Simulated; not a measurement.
```
CELL_PARAMETERS angstrom
      0.00000     1.78581     1.78581
      1.74581     0.00000     1.78581
      1.74581     1.78581     0.00000
ATOMIC_POSITIONS crystal
  C  0.50000 0.50000 0.50000
  C  0.75000 0.75000 0.75000
```

No spin polarisation.

Computed with PBE (PAW; 420 eV plane waves; spin-orbit coupling left out), earlier PAW set. k-mesh 16×16×16 (Γ-centred); smearing 0.05 eV (Fermi–Dirac).

Question: Predict the pressure (mean of the normal stresses, compression positive).

Answer: 10.24 GPa.

Question: Estimate the band gap.

Answer: 3.59 eV.

Question: What is the computed valence-band top at Γ (three highest levels, from the VBM)?

Answer: 0.00, -0.34, -0.34 eV.

The cells carry an imposed strain or load. Whether these cells are dynamically stable was not tested. The cell was made from C in the diamond structure (space group Fd-3m, No. 227) by this change: uniaxial strain ε_xx = −2.24 %.
